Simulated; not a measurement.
A 65-atom cell of Li interstitial in zinc-blende GaP, charge +1, off equilibrium (a step of a relaxation). Level of theory: PBE, PAW (plane waves to 420 eV). 2×2×2 shifted k-points, no spin polarisation. The relaxation began from host sites, with small random moves. Other starts of this defect can end lower.

```
65
Lattice="11.015 0.000 0.000 0.000 0.000 -11.015 0.000 11.015 0.000" Properties=species:S:1:pos:R:3 pbc="T T T"
Ga     0.000    -0.043    -0.042
Ga     0.055     2.729    -2.751
Ga     2.777     2.711     0.035
Ga     2.695     0.006    -2.742
P      1.423     4.141    -1.413
P      1.405     1.324    -4.135
P      4.149     1.415    -1.419
P      4.130     4.139    -4.127
Ga    -0.003     5.502     0.007
Ga    -0.006     8.255    -2.751
Ga     2.750     8.253     0.003
Ga     2.762     5.511    -2.753
P      1.421     9.597    -1.377
P      1.377     6.891    -4.136
P      4.133     6.881    -1.385
P      4.125     9.641    -4.124
Ga    -0.009    -0.001    -5.510
Ga     0.002     2.754    -8.252
Ga     2.762     2.753    -5.510
Ga     2.748     0.004    -8.267
P      1.370     4.125    -6.881
P      1.384     1.375    -9.697
P      4.139     1.377    -6.881
P      4.133     4.125    -9.644
Ga    -0.001     5.507    -5.498
Ga     0.008     8.265    -8.259
Ga     2.761     8.260    -5.512
Ga     2.749     5.505    -8.254
P      1.384     9.637    -6.878
P      1.384     6.884    -9.643
P      4.127     6.886    -6.876
P      4.129     9.646    -9.634
Ga     5.503    -0.007    -0.003
Ga     5.506     2.748    -2.761
Ga     8.258     2.745    -0.001
Ga     8.263     0.009    -2.754
P      6.893     4.132    -1.375
P      6.885     1.378    -4.139
P      9.584     1.357    -1.359
P      9.644     4.135    -4.127
Ga     5.512     5.504    -0.007
Ga     5.516     8.260    -2.753
Ga     8.255     8.267     0.003
Ga     8.264     5.499    -2.752
P      6.885     9.634    -1.369
P      6.880     6.879    -4.124
P      9.637     6.888    -1.369
P      9.643     9.643    -4.135
Ga     5.502     0.006    -5.512
Ga     5.513     2.758    -8.255
Ga     8.267     2.749    -5.503
Ga     8.263     0.008    -8.258
P      6.883     4.130    -6.893
P      6.886     1.377    -9.629
P      9.645     1.372    -6.886
P      9.639     4.139    -9.640
Ga     5.511     5.514    -5.504
Ga     5.506     8.267    -8.255
Ga     8.270     8.261    -5.505
Ga     8.258     5.500    -8.256
P      6.884     9.636    -6.893
P      6.883     6.878    -9.632
P      9.641     6.889    -6.891
P      9.637     9.630    -9.642
Li     1.361     1.432    -1.394
```

Question: Which atoms (counted from 1) feel the largest forces, and how much energy is released by the end of this relaxation?

Answer: 
| atom | Fx | Fy | Fz | size (eV/Å) |
|---|---|---|---|---|
| Ga4 | 1.60 | -1.06 | -0.75 | 2.06 |
| Ga2 | -1.43 | 1.02 | -1.03 | 2.03 |
| Ga3 | 0.90 | 1.23 | 0.25 | 1.55 |
| Ga1 | -0.77 | -0.67 | 0.82 | 1.31 |
| P39 | 0.89 | 0.16 | -0.23 | 0.94 |
| P7 | -0.40 | -0.60 | 0.42 | 0.84 |
Relaxation lowers the energy by 0.71 eV.
